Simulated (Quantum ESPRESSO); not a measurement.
## Input and output of a self-consistent single point for SiO2 (Pbcn, 36 atoms in the cell) (Quantum ESPRESSO)

Computed with PBEsol, GBRV 1.5 ultrasoft (PBESOL) pseudopotentials (plane waves; Quantum ESPRESSO).

Input as run:

```fortran
&CONTROL
 calculation = 'scf',
 prefix = 'sio2',
 outdir = './work',
 pseudo_dir = './',
 tprnfor = .true.,
 tstress = .true.,
/
&SYSTEM
 ibrav = 0,
 nat = 36,
 ntyp = 2,
 ecutwfc = 40,
 ecutrho = 200,
 occupations = 'fixed',
 nbnd = 100,
/
&ELECTRONS
 conv_thr = 1e-8,
 mixing_beta = 0.5,
/
ATOMIC_SPECIES
Si    28.0850  si_pbesol_v1.uspp.F.UPF
O     15.9990  o_pbesol_v1.2.uspp.F.UPF
ATOMIC_POSITIONS {angstrom}
Si    2.44570454    9.38605099    0.28790774
Si    6.08393846    0.86218401    4.46539826
Si    1.81911696    5.98630151    2.66456074
Si    6.71052604    4.26193349    2.08874526
Si    6.71052604    5.98630151    4.46539826
Si    1.81911696    4.26193349    0.28790774
Si    6.08393846    9.38605099    2.08874526
Si    2.44570454    0.86218401    2.66456074
Si    0.00000000    8.02549531    1.18832650
Si    0.00000000    2.22273969    3.56497950
Si    4.26482150    7.34685719    3.56497950
Si    4.26482150    2.90137781    1.18832650
O     7.60187373    8.91698927    2.12767483
O     0.92776927    1.33124573    2.62563117
O     5.19259077    6.45536323    4.50432783
O     3.33705223    3.79287177    0.24897817
O     3.33705223    6.45536323    2.62563117
O     5.19259077    3.79287177    2.12767483
O     0.92776927    8.91698927    0.24897817
O     7.60187373    1.33124573    4.50432783
O     3.36588242    8.20996354    4.54235428
O     5.16376058    2.03827146    0.21095172
O     0.89893908    7.16238896    2.16570128
O     7.63070392    3.08584604    2.58760472
O     7.63070392    7.16238896    0.21095172
O     0.89893908    3.08584604    4.54235428
O     5.16376058    8.20996354    2.58760472
O     3.36588242    2.03827146    2.16570128
O     1.52876791    4.68877248    1.79095063
O     7.00087508    5.55946252    2.96235537
O     2.73605359    0.43534502    4.16760363
O     5.79358941    9.81288998    0.58570236
O     5.79358941    0.43534502    2.96235537
O     2.73605359    9.81288998    1.79095063
O     7.00087508    4.68877248    0.58570236
O     1.52876791    5.55946252    4.16760363
K_POINTS {automatic}
2 2 3  0 0 0
CELL_PARAMETERS {bohr}
  16.11868921     0.00000000     0.00000000
   0.00000000    19.36635741     0.00000000
   0.00000000     0.00000000     8.98244653
```

The program printed (abridged):

```
     Message from routine setup:
     using ibrav=0 with symmetry is DISCOURAGED, use correct ibrav instead
     G-vector sticks info
     --------------------
     sticks:   dense  smooth     PW     G-vecs:    dense   smooth      PW
     Sum        4975    3969   1103               133931    95717   14053

     bravais-lattice index     =            0
     lattice parameter (alat)  =      16.1187  a.u.
     unit-cell volume          =    2803.9632 (a.u.)^3
     number of atoms/cell      =           36
     number of atomic types    =            2
     number of electrons       =       192.00
     number of Kohn-Sham states=          100
     kinetic-energy cutoff     =      40.0000  Ry
     charge density cutoff     =     200.0000  Ry
     scf convergence threshold =      1.0E-08
     mixing beta               =       0.5000
     number of iterations used =            8  plain     mixing
     Exchange-correlation= SLA  PW   PSX  PSC
                           (   1   4  10   8   0   0   0)

     crystal axes: (cart. coord. in units of alat)
               a(1) = (   1.000000   0.000000   0.000000 )
               a(2) = (   0.000000   1.201485   0.000000 )
               a(3) = (   0.000000   0.000000   0.557269 )

     reciprocal axes: (cart. coord. in units 2 pi/alat)
               b(1) = (  1.000000  0.000000  0.000000 )
               b(2) = (  0.000000  0.832304  0.000000 )
               b(3) = (  0.000000  0.000000  1.794465 )

     ./si_pbesol_v1.uspp.F.UPF
     Pseudo is Ultrasoft + core correction, Zval =  4.0
     Using radial grid of  899 points,  6 beta functions with:
     Q(r) pseudized with  8 coefficients,  rinner =    0.900   0.900   0.900
                                                       0.900   0.900

     ./o_pbesol_v1.2.uspp.F.UPF
     Pseudo is Ultrasoft + core correction, Zval =  6.0
     Using radial grid of  737 points,  5 beta functions with:
   [... lines left out ...]
        33        O      tau(  33) = (   0.6792300   0.0510391   0.3473012  )
        34        O      tau(  34) = (   0.3207700   1.1504456   0.2099678  )
        35        O      tau(  35) = (   0.8207700   0.5497033   0.0686667  )
        36        O      tau(  36) = (   0.1792300   0.6517814   0.4886024  )

     number of k points=     8
                       cart. coord. in units 2pi/alat
        k(    1) = (   0.0000000   0.0000000   0.0000000), wk =   0.1666667
        k(    2) = (   0.0000000   0.0000000   0.5981551), wk =   0.3333333
        k(    3) = (   0.0000000  -0.4161518   0.0000000), wk =   0.1666667
        k(    4) = (   0.0000000  -0.4161518   0.5981551), wk =   0.3333333
        k(    5) = (  -0.5000000   0.0000000   0.0000000), wk =   0.1666667
        k(    6) = (  -0.5000000   0.0000000   0.5981551), wk =   0.3333333
        k(    7) = (  -0.5000000  -0.4161518   0.0000000), wk =   0.1666667
        k(    8) = (  -0.5000000  -0.4161518   0.5981551), wk =   0.3333333

     Dense  grid:   133931 G-vectors     FFT dimensions: (  80,  90,  48)

     Smooth grid:    95717 G-vectors     FFT dimensions: (  72,  80,  40)

     Initial potential from superposition of free atoms

     starting charge     191.9922, renormalised to     192.0000
     Self-consistent Calculation

     iteration #  1     ecut=    40.00 Ry     beta= 0.50
     Davidson diagonalization with overlap
     ethr =  1.00E-02,  avg # of iterations =  2.0

     total energy              =    -889.35520964 Ry
     estimated scf accuracy    <       9.19997067 Ry

     iteration #  2     ecut=    40.00 Ry     beta= 0.50
     Davidson diagonalization with overlap
     ethr =  4.79E-03,  avg # of iterations =  2.0

     total energy              =    -891.98768839 Ry
     estimated scf accuracy    <       0.70570320 Ry

     iteration #  3     ecut=    40.00 Ry     beta= 0.50
     Davidson diagonalization with overlap
     ethr =  3.68E-04,  avg # of iterations =  3.9

     total energy              =    -892.00880189 Ry
     estimated scf accuracy    <       0.09046896 Ry

   [... 5 blocks of this kind left out ...]

     iteration #  9     ecut=    40.00 Ry     beta= 0.50
     Davidson diagonalization with overlap
     ethr =  6.17E-10,  avg # of iterations =  2.0

     total energy              =    -892.03476254 Ry
     estimated scf accuracy    <       0.00000004 Ry

     iteration # 10     ecut=    40.00 Ry     beta= 0.50
     Davidson diagonalization with overlap
     ethr =  1.99E-11,  avg # of iterations =  3.2
     End of self-consistent calculation

          k = 0.0000 0.0000 0.0000 ( 11969 PWs)   bands (ev):

   -16.4132 -15.9584 -15.9114 -15.8225 -15.7880 -15.2740 -15.2340 -14.7618
   -14.7537 -14.6205 -14.5822 -14.1354 -14.0973 -14.0906 -14.0902 -14.0498
   -14.0043 -13.9654 -13.9565 -13.9496 -13.9224 -13.8487 -13.8471 -13.8379
    -6.1879  -5.2223  -5.2067  -5.0367  -4.9134  -4.2924  -4.0004  -3.4828
    -3.2136  -2.9652  -2.8590  -2.5366  -2.5077  -2.4168  -2.3072  -2.2283
    -2.1992  -2.0946  -1.9547  -1.7564  -1.6806  -1.6708  -1.5587  -1.5410
    -0.4098  -0.2273  -0.2051  -0.0218  -0.0192   0.1392   0.1600   0.3345
     0.3764   0.3839   0.6733   0.7028   0.7571   0.7695   0.8533   0.8726
     0.8747   1.1202   1.2220   1.3003   1.5582   1.5699   1.6707   1.7130
     1.7940   1.8352   1.8442   1.8913   1.9876   2.0313   2.0853   2.1235
     2.1300   2.2502   2.3439   2.3557   2.4578   2.4896   2.5086   2.6506
     2.8645   2.8648   2.9386   2.9550   2.9878   3.0086   3.1345   3.4401
     9.4883  11.4867  11.5233  11.6323

          k = 0.0000 0.0000 0.5982 ( 12008 PWs)   bands (ev):

   -16.1300 -15.7150 -15.7123 -15.6499 -15.6177 -15.5174 -15.1029 -15.0277
   -14.9634 -14.6856 -14.6403 -14.4986 -14.1492 -14.1279 -14.1081 -14.0974
   -14.0681 -14.0323 -14.0072 -13.9641 -13.9314 -13.8886 -13.8828 -13.8365
    -5.6551  -5.2674  -5.2628  -4.6747  -4.4870  -4.3656  -3.6498  -3.5298
    -3.5234  -3.2207  -3.0810  -2.7319  -2.3050  -2.2132  -2.2056  -2.0650
    -2.0598  -1.9840  -1.9413  -1.8884  -1.7526  -1.6839  -1.6146  -1.5763
    -0.1826  -0.1802  -0.0644  -0.0334   0.0440   0.0559   0.2172   0.2615
     0.2720   0.3974   0.4300   0.4417   0.6127   0.8268   0.9240   0.9328
     0.9526   1.0757   1.1058   1.2496   1.3807   1.4948   1.6170   1.6451
     1.6812   1.7296   1.7564   1.9319   1.9664   1.9767   1.9849   2.0497
     2.1715   2.1770   2.2420   2.3702   2.3737   2.4889   2.6493   2.6839
     2.8062   2.8854   2.9052   2.9730   3.0619   3.1973   3.1999   3.2387
    10.7002  12.0635  12.2140  12.3065

   [... 6 blocks of this kind left out ...]

   [... lines left out ...]
     highest occupied, lowest unoccupied level (ev):     3.4401    9.4883
!    total energy              =    -892.03476256 Ry
   [... lines left out ...]

     convergence has been achieved in  10 iterations

     Forces acting on atoms (cartesian axes, Ry/au):

     atom    1 type  1   force =    -0.00186181    0.00144228   -0.00077393
     atom    2 type  1   force =     0.00186181   -0.00144228    0.00077393
     atom    3 type  1   force =     0.00186181   -0.00144228   -0.00077393
     atom    4 type  1   force =    -0.00186181    0.00144228    0.00077393
     atom    5 type  1   force =    -0.00186181   -0.00144228    0.00077393
     atom    6 type  1   force =     0.00186181    0.00144228   -0.00077393
   [... 25 lines left out ...]
     atom   32 type  2   force =    -0.01936289   -0.02960400   -0.02226103
     atom   33 type  2   force =    -0.01936289    0.02960400   -0.02226103
     atom   34 type  2   force =     0.01936289   -0.02960400    0.02226103
     atom   35 type  2   force =     0.01936289   -0.02960400   -0.02226103
     atom   36 type  2   force =    -0.01936289    0.02960400    0.02226103

     Total force =     0.176581     Total SCF correction =     0.000139

          total   stress  (Ry/bohr**3)                   (kbar)     P=      159.60
   0.00108010   0.00000000   0.00000000          158.89        0.00        0.00
   0.00000000   0.00108263   0.00000000            0.00      159.26        0.00
   0.00000000   0.00000000   0.00109212            0.00        0.00      160.66

   JOB DONE.
```

The run converged in 10 iterations.

The starting cell comes from a database of computed structures (which also holds hypothetical and non-ambient phases and stackings), without a prior relaxation at this level. Its lattice was rescaled by a random factor within 2.5 % of one. With a pressure of about 16 GPa the cell is away from its equilibrium volume at this level. Forces in this geometry exceed 1 eV/Å.

Cost on one core of a shared machine: roughly 6 min.
